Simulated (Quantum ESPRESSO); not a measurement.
Quantum ESPRESSO 7.5, DFT, PBE, plane waves, PseudoDojo 0.5 standard norm-conserving PBE (local tails restored to the Coulomb form): Al(100) slab of 9 layers, 1x1, atoms displaced (Al9), unrelaxed, 9 atoms. Basis and mesh were picked for this test and aren't claimed converged.

- cell: 2.86, 2.86, 40.20 Å; 90, 90, 90°
- distance to the nearest atom: 2.80 to 2.89 Å
- task: scf
- k mesh: 6×6×1
- ecutwfc: 40 Ry
- ecutrho: 160 Ry
- occupations: smearing
- smearing: mv
- degauss: 0.02 Ry
- conv_thr: 9e-09 Ry
- tprnfor: true
- tstress: false
- k-point pools (-nk): 8
- diagonalization: david (default)
- mixing_mode: plain (default)
- mixing_beta: 0.7 (default)
- mixing_ndim: 8 (default)
- k-points computed: 20
- bands: 18
- electrons: 27
- G-vectors of the density: 76045
- FFT grid: 24×24×320

One run each. The counts of a restarted run leave out the earlier run.

All on 8 ranks. Base settings, kept where nothing else is said: startingwfc = atomic+random (default), startingpot = atomic (default), start = no earlier run (default). The settings tried:
- startingwfc = file, start = orbitals of a run with one atom 0.03 Å away
- startingwfc = file, startingpot = file, start = density and orbitals of a run with one atom 0.03 Å away
- startingwfc = random
- startingwfc = atomic
- the base settings
- startingpot = file, start = density of a run with one atom 0.03 Å away

Problem. Name the extremes by SCF iterations: fewest, most, and any that don't converge.

Solution. Fewest SCF iterations, with those close behind: startingwfc = file, startingpot = file, start = density and orbitals of a run with one atom 0.03 Å away (12); startingpot = file, start = density of a run with one atom 0.03 Å away (13). Most among those that reach the base run's result: startingwfc = file, start = orbitals of a run with one atom 0.03 Å away (26); startingwfc = random (26); startingwfc = atomic (24); the base settings (23). All converged.

```json
[
 {"setting": "startingwfc = file, startingpot = file, start = density and orbitals of a run with one atom 0.03 Å away", "SCF iterations": "12", "end": "converged"},
 {"setting": "startingpot = file, start = density of a run with one atom 0.03 Å away", "SCF iterations": "13", "end": "converged"},
 {"setting": "the base settings", "SCF iterations": "23", "end": "converged"},
 {"setting": "startingwfc = atomic", "SCF iterations": "24", "end": "converged"},
 {"setting": "startingwfc = random", "SCF iterations": "26", "end": "converged"},
 {"setting": "startingwfc = file, start = orbitals of a run with one atom 0.03 Å away", "SCF iterations": "26", "end": "converged"}
]
```
